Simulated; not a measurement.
Functionals compared on H on the 1x1 (0001) surface of Ti2AlC (cut with top plane Al), one in a 2x2 cell, started at the site 'top Al', in the program (plane waves, PAW). The structure was relaxed with PBE; the other rows are single points on it, each with its references at the same level. Cutoff 420 eV (500 eV for r2SCAN).

Model: 37-atom slab, 13.7 Å thick at the start under the adsorbate, 5x5x1 mesh, Fermi-Dirac 0.1 eV, dipole correction, 16 atoms held, the rest relaxed; held to the start's symmetry, so lower structures may exist; no spin, no spin-orbit, no U, no dispersion correction. At the end it is bonded to Al. In PBE it is, or lies within 0.03 eV of, the lowest of the starts that converged. These notes are the PBE run's. Adsorption energies are against ½ H2(g). A negative adsorption energy means that the adsorbate is more stable on the surface than in its reference.

```csv
functional,adsorption energy (eV),work function of the top face (eV),change of the work function (eV),rough cost of the single point
PBE,0.06,4.82,0.64,–
RPBE,0.13,4.76,0.66,very roughly 70 core-seconds
r2SCAN,0.00,4.90,0.70,around 2.2 core-minutes (rough)
```

The program is a first-principles code.
